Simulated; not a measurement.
A structure of zinc blende HgS, (110) cell, strained to CuBr (HgS held in this type, which need not be the stable form; held in plane at the lattice of CuBr) off equilibrium:

```xyz
4
Lattice="4.0467 0.0000 0.0000 0.0000 5.7225 0.0000 0.0000 0.0000 4.3703" Properties=species:S:1:pos:R:3 pbc="T T T"
Hg     0.0000     0.0000     0.0000
S      2.0234     1.4306     0.0000
Hg     2.0234     2.8613     2.1852
S      0.0000     4.2919     2.1852
```

All values below come from PBE (plane waves to 420 eV, PAW). No spin–orbit coupling. Its k-point mesh 8×6×7, Fermi–Dirac width 0.01 eV.

What forces act on the atoms (eV/Å, in the order given), and what is the pressure?


| atom | Fx | Fy | Fz |
|---|---|---|---|
| Hg1 | 0.000 | -0.397 | 0.000 |
| S2 | 0.000 | 0.397 | 0.000 |
| Hg3 | 0.000 | -0.397 | 0.000 |
| S4 | 0.000 | 0.397 | 0.000 |

Pressure: 4.01 GPa.
